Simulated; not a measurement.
Step 2 of the relaxation of W vacancy + Ag on the W site in bcc W, charge 0: positions (Å) and forces (eV/Å). Method: PBE, PAW (plane waves to 420 eV). 4×4×4 shifted k-points, no spin polarisation. The relaxation began from host sites. No random moves were made, so the site's symmetry is held.

```
53
Lattice="9.5529 0.0000 0.0000 0.0000 9.5529 0.0000 0.0000 0.0000 9.5529" Properties=species:S:1:pos:R:3:forces:R:3 pbc="T T T"
Ag     1.4769     1.4769     1.4769    0.1036    0.1036    0.1036
W     -0.0762    -0.0762     3.2344    0.9688    0.9688   -0.1890
W      1.5909     1.5909     4.7199   -0.0166   -0.0166    0.6308
W     -0.0050    -0.0050     6.4225    0.1738    0.1738   -0.2420
W      1.5447     1.5447     8.0351    0.4602    0.4602   -0.6171
W     -0.0762     3.2344    -0.0762    0.9688   -0.1890    0.9688
W      1.5909     4.7199     1.5909   -0.0166    0.6308   -0.0166
W     -0.0749     3.2047     3.2047    1.1058   -0.3959   -0.3959
W      1.5783     4.7792     4.7792    0.0562    0.0990    0.0990
W      0.0013     3.1674     6.3807    0.0339    0.1124   -0.2640
W      1.5844     4.7882     7.9679    0.0943    0.0695   -0.1896
W     -0.0050     6.4225    -0.0050    0.1738   -0.2420    0.1738
W      1.5447     8.0351     1.5447    0.4602   -0.6171    0.4602
W      0.0013     6.3807     3.1674    0.0339   -0.2640    0.1124
W      1.5844     7.9679     4.7882    0.0943   -0.1896    0.0695
W     -0.0001     6.3889     6.3889    0.1116   -0.1560   -0.1560
W      1.5562     8.0264     8.0264    0.3149   -0.7519   -0.7519
W      3.2344    -0.0762    -0.0762   -0.1890    0.9688    0.9688
W      4.7199     1.5909     1.5909    0.6308   -0.0166   -0.0166
W      3.2047    -0.0749     3.2047   -0.3959    1.1058   -0.3959
W      4.7792     1.5783     4.7792    0.0990    0.0562    0.0990
W      3.1674     0.0013     6.3807    0.1124    0.0339   -0.2640
W      4.7882     1.5844     7.9679    0.0695    0.0943   -0.1896
W      3.2047     3.2047    -0.0749   -0.3959   -0.3959    1.1058
W      4.7792     4.7792     1.5783    0.0990    0.0990    0.0562
W      3.2367     3.2367     3.2367   -0.6633   -0.6633   -0.6633
W      4.7887     4.7887     4.7887   -0.0486   -0.0486   -0.0486
W      3.1598     3.1598     6.4007    0.1754    0.1754   -0.4281
W      4.8006     4.8006     7.9608   -0.1945   -0.1945   -0.0890
W      3.1674     6.3807     0.0013    0.1124   -0.2640    0.0339
W      4.7882     7.9679     1.5844    0.0695   -0.1896    0.0943
W      3.1598     6.4007     3.1598    0.1754   -0.4281    0.1754
W      4.8006     7.9608     4.8006   -0.1945   -0.0890   -0.1945
W      3.1638     6.3780     6.3780    0.2000   -0.1036   -0.1036
W      4.7859     7.9542     7.9542    0.0375   -0.0184   -0.0184
W      6.4225    -0.0050    -0.0050   -0.2420    0.1738    0.1738
W      8.0351     1.5447     1.5447   -0.6171    0.4602    0.4602
W      6.3807     0.0013     3.1674   -0.2640    0.0339    0.1124
W      7.9679     1.5844     4.7882   -0.1896    0.0943    0.0695
W      6.3889    -0.0001     6.3889   -0.1560    0.1116   -0.1560
W      8.0264     1.5562     8.0264   -0.7519    0.3149   -0.7519
W      6.3807     3.1674     0.0013   -0.2640    0.1124    0.0339
W      7.9679     4.7882     1.5844   -0.1896    0.0695    0.0943
W      6.4007     3.1598     3.1598   -0.4281    0.1754    0.1754
W      7.9608     4.8006     4.8006   -0.0890   -0.1945   -0.1945
W      6.3780     3.1638     6.3780   -0.1036    0.2000   -0.1036
W      7.9542     4.7859     7.9542   -0.0184    0.0375   -0.0184
W      6.3889     6.3889    -0.0001   -0.1560   -0.1560    0.1116
W      8.0264     8.0264     1.5562   -0.7519   -0.7519    0.3149
W      6.3780     6.3780     3.1638   -0.1036   -0.1036    0.2000
W      7.9542     7.9542     4.7859   -0.0184   -0.0184    0.0375
W      6.3886     6.3886     6.3886   -0.1847   -0.1847   -0.1847
W      7.9937     7.9937     7.9937   -0.2926   -0.2926   -0.2926
```

The cell's energy here lies 0.64 eV above the relaxed end, reached after 7 steps.
